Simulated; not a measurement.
What biaxial strain −2.16 %, plane normal [001], relaxed out of plane does to AlSb

Consider AlSb in the zinc blende structure (space group F-43m, No. 216; a = 6.157 Å). Axes: x, y, z lie along the cube axes.

Modification: compressive biaxial strain of 2.16 % in the plane normal to [001], as in epitaxy on a mismatched substrate; the out-of-plane cell vector and the atoms relax.

Calculations: plane-wave PAW DFT at the PBEsol level (unnamed code 420 eV), no SOC. k-mesh 13×13×13 (Γ-centred); smearing 0.05 eV (Fermi–Dirac).

```tsv
quantity	base	changed	shift
volume per atom	29.18 Å³	28.52 Å³	-0.652 Å³
shortest interatomic distance	5.038 bohr	5.002 bohr	-0.036 bohr
energy relative to the base (free energy F)	0 meV/atom	+7.2 meV/atom	+7.2 meV/atom
pressure (mean of the normal stresses, compression positive)	0.01 GPa	1.25 GPa	+1.24 GPa
band gap	1.14 eV	0.95 eV	-0.19 eV
gap character	–	indirect, Γ → Γ–X (92 % along)	–
smallest direct gap	1.47 eV	1.55 eV	+0.08 eV
electron mass	2.8 mₑ along k, 0.22 mₑ across (off the special points)	2.6 mₑ along k, 0.23 mₑ across (off the special points)	–
valence-band top at Γ (three highest levels, from the VBM)	0.00, 0.00, 0.00 eV	0.00, 0.00, -0.23 eV	–
valley order (the lowest conduction-band minima on the path, energy above the VBM, named in the base's zone)	a point along ⟨100⟩, about 0.9 Å⁻¹ from Γ 1.14 eV; L along ⟨111⟩ 1.28 eV; Γ 1.47 eV	a point along [010], about 0.9 Å⁻¹ from Γ 0.95 eV; X along [001] 1.18 eV; L along [111] 1.23 eV; Γ 1.55 eV	–
out-of-plane strain	–	+2.13 %	–
ratio −ε⊥/ε∥	–	0.99	–
mean in-plane stress (compression positive)	–	+1.9 GPa	–
```

With Sb present, leaving out spin-orbit coupling can change the band edges. Effective masses come from finite differences of ±0.01 Å⁻¹. Along k means along the line from Γ to the band edge. No phonon test of stability was made. k-point labels follow each cell's own Brillouin zone.
